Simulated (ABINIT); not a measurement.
A self-consistent single point of a (001) slab of Y (cut from a parent of space group no. 194; 4 atoms in the cell) with ABINIT.

Method: PBE, PAW (JTH v2.0 PBE PAW) (plane waves; ABINIT).

The change in words: lattice scaled in the plane by 0.98. Reference geometry:
```xyz
4
Lattice="3.6375 0.0000 0.0000 -1.8188 3.1502 0.0000 0.0000 0.0000 24.7385" Properties=species:S:1:pos:R:3 pbc="T T T"
Y      0.0000     0.0000    16.7385
Y      0.0000     0.0000    10.9128
Y      0.0000     2.1001     8.0000
Y      1.8188     1.0501    13.8257
```

Reference input (self-consistent single point, DFT, PBE, plane waves, PAW (JTH v2.0 PBE PAW)): pseudos = [Y.GGA_PBE-JTH.xml]; ecut = 40 Ry; pawecutdg = 80 Ry; ixc = 11; occopt = 7; tsmear = 0.00734986 Ha; ngkpt = 10 10 1; nshiftk = 1; shiftk = 0 0 0; potentials = JTH v2.0 PBE PAW; nband = 29; kptopt = 1. This run's input differs from it in these lines:

```diff
@@ -3,6 +3,6 @@
 pseudos "Y.GGA_PBE-JTH.xml"
-acell 6.8739107633 6.8739107633 46.7489897341
+acell 6.7364324765 6.7364324765 46.7489897341
 rprim
-         1.0000000000    0.0000000735    0.0000000000
-        -0.5000000636    0.8660253671    0.0000000000
+         1.0000000000    0.0000000995    0.0000000000
+        -0.5000000861    0.8660253541    0.0000000000
          0.0000000000    0.0000000000    1.0000000000
```

Output, abridged:

```
--- !BeginCycle
solver: {iscf: 17, nstep: 80, nline: 4, wfoptalg: 10, }
tolerances: {tolvrs: 1.00E-08, }
...

     iter   Etot(hartree)      deltaE(h)  residm     nres2
 ETOT  1  -154.69355658425    -1.547E+02 9.204E-02 5.022E+00
 ETOT  2  -154.94774986512    -2.542E-01 2.006E-02 1.779E+01
 ETOT  3  -154.87068528344     7.706E-02 1.676E-02 6.861E+00
 ETOT  4  -154.80328198988     6.740E-02 5.736E-03 6.593E-01
 ETOT  5  -154.81174728937    -8.465E-03 9.805E-03 1.599E+00
   [... 26 lines left out ...]
 ETOT 32  -154.79927486427    -1.796E-07 2.469E-06 8.014E-08
 ETOT 33  -154.79927492450    -6.023E-08 4.228E-06 1.807E-08
 ETOT 34  -154.79927492652    -2.026E-09 1.808E-06 9.661E-08
 ETOT 35  -154.79927493126    -4.739E-09 3.013E-06 2.095E-09
 At SCF step   35       nres2   =  2.10E-09 < tolvrs=  1.00E-08 =>converged.

 Cartesian components of stress tensor (hartree/bohr^3)
  sigma(1 1)=  4.53544400E-06  sigma(3 2)=  0.00000000E+00
  sigma(2 2)=  4.53544388E-06  sigma(3 1)=  0.00000000E+00
  sigma(3 3)=  2.04035054E-05  sigma(2 1)= -6.35042677E-14

 ----iterations are completed or convergence reached----

 reduced coordinates (array xred) for    4 atoms
       0.000000000000      0.000000000000      0.676617000000
       0.000000000000      0.000000000000      0.441126000000
       0.333333333333      0.666666666667      0.323383000000
       0.666666666667      0.333333333333      0.558874000000
 cartesian forces (eV/Angstrom) at end:
    1     -0.00000000000000     0.00000000000000    -0.18823432066541
   [... lines left out ...]
 Fermi (or HOMO) energy (eV) =   2.00984   Average Vxc (eV)=  -5.36580
   [... lines left out ...]
'-kT*entropy'       : -6.40744440909516E-03
total_energy        : -1.54799283646300E+02
total_energy_eV     : -4.21230272855248E+03
...

-Cartesian components of stress tensor (GPa)         [Pressure= -2.8906E-01 GPa]
- sigma(1 1)=  1.33437347E-01  sigma(3 2)=  0.00000000E+00
- sigma(2 2)=  1.33437343E-01  sigma(3 1)=  0.00000000E+00
- sigma(3 3)=  6.00291752E-01  sigma(2 1)= -1.86835974E-09

 Calculation completed.
```

The run converged in 35 iterations. 

The starting cell was generated: these elements placed on a structure prototype, without a prior relaxation; it need not be a known phase or ordering of this composition. The slab is cut from that crystal, and its faces are unrelaxed. Its lattice was rescaled in the plane by a random factor within 2.5 % of one. For this run, on top of that: lattice scaled in the plane by 0.98. The two faces of this cut differ, and no dipole correction was used.

These are the values that this program gave, and no reference: the one-centre exchange-correlation terms come from a truncated expansion.

Cost on one core of a shared machine: roughly 218 s.
